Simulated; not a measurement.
## Effect of tensor shear ε_xy = +1.86 % on Ga2O3

Base system: Ga2O3 in the corundum structure (space group R-3c, No. 167; a = 5.0003 Å, c = 13.4487 Å (hexagonal axes)). Axes: x lies along a and z along c of the hexagonal cell.

One thing is altered: a pure shear with ε_xy = ε_yx = 0.0186, atoms relaxed at fixed cell.

Computed with PBEsol, spin-orbit coupling left out. k-mesh 8×8×8 (Γ-centred); smearing 0.05 eV (Fermi–Dirac).

- Volume per atom: 9.70 Å³ (base 9.71 Å³)
- Space group: P-1 (No. 2) (base R-3c (No. 167))
- Shortest interatomic distance: 1.912 Å (base 1.931 Å)
- Energy relative to the base (free energy F): +4.4 meV/atom
- Pressure (mean of the normal stresses, compression positive): 0.19 GPa (base 0.01 GPa)
- Band gap: 2.67 eV (base 2.70 eV); the valence band maximum was found on the 8×8×8 mesh here but on a band path in the base, so the small difference is not resolved
- Gap character: indirect, k = (0.125, 0, -0.125) in the run's primitive reciprocal basis (nearest mesh point, not the exact maximum) → Γ
- Electron mass: 0.22 mₑ (at Γ) (base 0.22 mₑ (at Γ))
- Largest internal atomic displacement: 0.017 Å
- Stress (xx, yy, zz, yz, xz, xy; compression positive): (0.37, 0.03, 0.16, -0.04, -0.62, -3.85) GPa

Cost of the whole job for the changed cell (relaxation, final SCF and bands): very roughly 4 core-minutes.

The cells carry an imposed strain or load. Effective masses come from finite differences of ±0.01 Å⁻¹. Whether these cells are dynamically stable was not tested. k-point labels follow each cell's own Brillouin zone.
